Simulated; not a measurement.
# Response to strain in ZnGeP2

Consider ZnGeP2 in the chalcopyrite structure (space group I-42d, No. 122; a = 5.424 Å, c = 10.710 Å). Axes: x, y, z lie along a, b, c of the conventional cell.

Strains are applied to the cell and any free atomic positions relax; under biaxial strain the out-of-plane vector relaxes too.

Level of theory: PBEsol (PAW; 420 eV plane waves; no spin-orbit coupling).

Notes on the quantities. in-plane stress: mean in-plane stress (compression positive); energy relative to the base: free energy F.

```tsv
case	in-plane stress	band gap	shortest interatomic distance	ratio −ε⊥/ε∥	energy relative to the base
base	–	1.07 eV	4.410 bohr	–	0 meV/atom
biaxial strain −3.00 %, plane normal [001], relaxed out of plane	+4.5 GPa	?	4.369 bohr	0.91	+16 meV/atom
biaxial strain −2.25 %, plane normal [001], relaxed out of plane	+3.3 GPa	0.93 eV	4.383 bohr	0.91	+8.8 meV/atom
biaxial strain −1.50 %, plane normal [001], relaxed out of plane	+2.1 GPa	1.01 eV	4.392 bohr	0.92	?
biaxial strain −0.75 %, plane normal [001], relaxed out of plane	+1.0 GPa	1.08 eV	4.401 bohr	–	+0.9 meV/atom
```

Problem. What belongs in the blanks?

Solution. 
- biaxial strain −3.00 %, plane normal [001], relaxed out of plane, band gap: 0.85 eV
- biaxial strain −1.50 %, plane normal [001], relaxed out of plane, energy relative to the base: +3.8 meV/atom

No phonon test of stability was made.
